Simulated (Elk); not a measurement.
**Elk run on Cu₃N (Pm-3m, 4 atoms in the cell): self-consistent single point**

Level of theory: Elk with PBE, all-electron FP-LAPW, Elk's shipped species files, APW+lo basis with extra local orbitals.

This input was run:

```
tasks
  0

xctype
  20

rgkmax
  8.0

gmaxvr
  14.0

nxlo
  2

lorbcnd
  .true.

lmaxi
  2

stype
  0

swidth
  0.00999582

maxscl
  100

scale
  1.889726125

avec
    3.8360720000    0.0000000000    0.0000000000
    0.0000000000    3.8360720000    0.0000000000
    0.0000000000    0.0000000000    3.8360720000

atoms
  2
  'Cu.in'
  3
  0.0000000000  0.0000000000  0.5000000000    0.0 0.0 0.0
  0.5000000000  0.0000000000  0.0000000000    0.0 0.0 0.0
  0.0000000000  0.5000000000  0.0000000000    0.0 0.0 0.0
  'N.in'
  1
  0.0000000000  0.0000000000  0.0000000000    0.0 0.0 0.0

ngridk
  7 7 7
```

Log, with long lists cut:

```
│ Elk code version 10.2.4 │

All units are atomic (Hartree, Bohr, etc.)

│ Ground-state run starting from atomic densities │

Lattice vectors :
   7.249125476       0.000000000       0.000000000
   0.000000000       7.249125476       0.000000000
   0.000000000       0.000000000       7.249125476

Unit cell volume      :    380.9402401
Brillouin zone volume :   0.6511525624

Muffin-tin inner radius fraction :   0.1000000000E-01

Nuclei treated as point charges

Species :    1 (Cu)
 parameters loaded from : Cu.in
 name : copper
 nuclear charge    :   -29.00000000
 electronic charge :    29.00000000
 atomic mass :    115837.2717
 muffin-tin radius :    2.042607279
 number of radial points in muffin-tin :    497
 atomic positions (lattice), magnetic fields (Cartesian) :
   1 :   0.00000000  0.00000000  0.50000000    0.00000000  0.00000000  0.00000000
   2 :   0.50000000  0.00000000  0.00000000    0.00000000  0.00000000  0.00000000
   3 :   0.00000000  0.50000000  0.00000000    0.00000000  0.00000000  0.00000000

Species :    2 (N)
 parameters loaded from : N.in
 name : nitrogen
 nuclear charge    :   -7.000000000
 electronic charge :    7.000000000
 atomic mass :    25532.65214
 muffin-tin radius :    1.531955459
 number of radial points in muffin-tin :    297
 atomic positions (lattice), magnetic fields (Cartesian) :
   1 :   0.00000000  0.00000000  0.00000000    0.00000000  0.00000000  0.00000000

Total number of atoms per unit cell :    4

Spin treatment :
 spin-unpolarised

Number of Bravais lattice symmetries :   48
Number of crystal symmetries         :   48
Crystal has inversion symmetry
Real symmetric eigensolver will be used

k-point grid :      7     7     7
k-point offset :    0.000000000       0.000000000       0.000000000
k-point set is reduced with full crystal symmetry group
Total number of k-points :       20

Muffin-tin radius times maximum |G+k| :    8.000000000
 using average radius
   [... lines left out ...]
 potential will be trimmed for |G| > 2 gkmax
Constant for pseudocharge density :    7
Radial integration step length :    4

G-vector grid sizes :     35    35    35
Number of G-vectors :    17557

Maximum angular momentum used for
 APW functions                      :    8
 outer part of muffin-tin           :    6
 inner part of muffin-tin           :    2

Total nuclear charge    :   -94.00000000
Total core charge       :    38.00000000
Total valence charge    :    56.00000000
Total excess charge     :    0.000000000
Total electronic charge :    94.00000000

Effective Wigner radius, rₛ :   0.9890391039

Number of empty states         :   16
Total number of valence states :   44
Total number of core states    :   38

Conduction state local-orbitals added automatically
Total number of local-orbitals :  312

Exchange-correlation functional :     20     0     0
 Perdew-Burke-Ernzerhof, Phys. Rev. Lett. 77, 3865 (1996)
 gradient requirement :    1
 generalised gradient approximation (GGA)

Smearing type :    0
 Gaussian
Smearing width :   0.9995820000E-02
Effective electronic temperature (K) :    3156.430308

Mixing type :    3
 Broyden mixing, J. Phys. A: Math. Gen. 17, L317 (1984)

Kohn-Sham potential initialised from atomic data
│ Self-consistent loop started │
│ Loop number : 1 │
 total energy                :     -4984.13733720
│ Loop number : 2 │
 total energy                :     -4986.77308587
RMS change in Kohn-Sham potential (target) :    1.317697282     (  0.1000000000E-05)
Absolute change in total energy (target)   :    2.635748671     (  0.1000000000E-03)
│ Loop number : 3 │
 total energy                :     -4985.36863564
RMS change in Kohn-Sham potential (target) :    1.315537393     (  0.1000000000E-05)
Absolute change in total energy (target)   :   0.7455130664     (  0.1000000000E-03)
│ Loop number : 4 │
 total energy                :     -4989.39681740
RMS change in Kohn-Sham potential (target) :    1.209898790     (  0.1000000000E-05)
Absolute change in total energy (target)   :    3.841803500     (  0.1000000000E-03)
│ Loop number : 5 │
 total energy                :     -4999.17565224
RMS change in Kohn-Sham potential (target) :   0.7227461223     (  0.1000000000E-05)
Absolute change in total energy (target)   :    10.73928571     (  0.1000000000E-03)
   [... lines left out ...]
Absolute change in total energy (target)   :   0.1447998580E-02 (  0.1000000000E-03)
│ Loop number : 16 │
 total energy                :     -5020.02736813
RMS change in Kohn-Sham potential (target) :   0.3767088444E-05 (  0.1000000000E-05)
Absolute change in total energy (target)   :   0.9680118110E-03 (  0.1000000000E-03)
│ Loop number : 17 │
 total energy                :     -5020.02708712
RMS change in Kohn-Sham potential (target) :   0.9716189938E-06 (  0.1000000000E-05)
Absolute change in total energy (target)   :   0.5230127717E-03 (  0.1000000000E-03)
│ Loop number : 18 │
 total energy                :     -5020.02706604
RMS change in Kohn-Sham potential (target) :   0.8535665841E-06 (  0.1000000000E-05)
Absolute change in total energy (target)   :   0.1518378331E-03 (  0.1000000000E-03)
│ Loop number : 19 │
 total energy                :     -5020.02711684
RMS change in Kohn-Sham potential (target) :   0.1995047518E-06 (  0.1000000000E-05)
Absolute change in total energy (target)   :   0.1284801874E-04 (  0.1000000000E-03)
Convergence targets achieved

│ Loop number : 20 │

Energies :
 Fermi                       :     0.200748626258
 sum of eigenvalues          :     -2876.20785271
 electron kinetic            :      5104.15366422
 core electron kinetic       :      4540.12341616
 Coulomb                     :     -9914.25069849
 Coulomb potential           :     -7707.77883232
 nuclear-nuclear             :     -606.609851136
 electron-nuclear            :     -10907.5028624
 Hartree                     :      1599.86201503
 Madelung                    :     -6060.36128233
 xc potential                :     -272.582684609
 exchange                    :     -205.570573821
 correlation                 :     -4.35950826893
 total energy                :     -5020.02711636

Density of states at Fermi energy :   0.4381748759
 (states/Hartree/unit cell)

Estimated indirect band gap :   0.3818694259E-01
 from k-point     20 to k-point     10
Estimated direct band gap   :   0.5195968796E-01
 at k-point     19

Charges :
 core                        :    38.00000000
 valence                     :    56.00000000
 interstitial                :    5.814044005
 muffin-tins (core leakage)
  species :    1 (Cu)
   atom    1                 :    27.48107023     (  0.1185922470E-02)
   atom    2                 :    27.48107023     (  0.1185922470E-02)
   atom    3                 :    27.48107023     (  0.1185922470E-02)
  species :    2 (N)
   atom    1                 :    5.742745313     (  0.3064931001E-05)
 total in muffin-tins        :    88.18595600
 total calculated charge     :    93.98855449
 total charge                :    94.00000000
 error                       :   0.1144551382E-01

│ Self-consistent loop stopped │
```

The run converged in 20 iterations. The count includes the last loop, which Elk runs after its targets are met. The estimated band gaps are taken from the k-points of the mesh only. The 7×7×7 mesh misses the zone-boundary points R and M, where the band edges of Cu₃N lie, so the printed indirect gap is well above the true PBE gap.

The starting cell comes from a database of computed structures (which also holds hypothetical and non-ambient phases and stackings), without a prior relaxation at this level. Its lattice was rescaled by a random factor within 2.5 % of one. Values depend on the basis (sphere radii, cutoffs, local orbitals), which need not be converged.
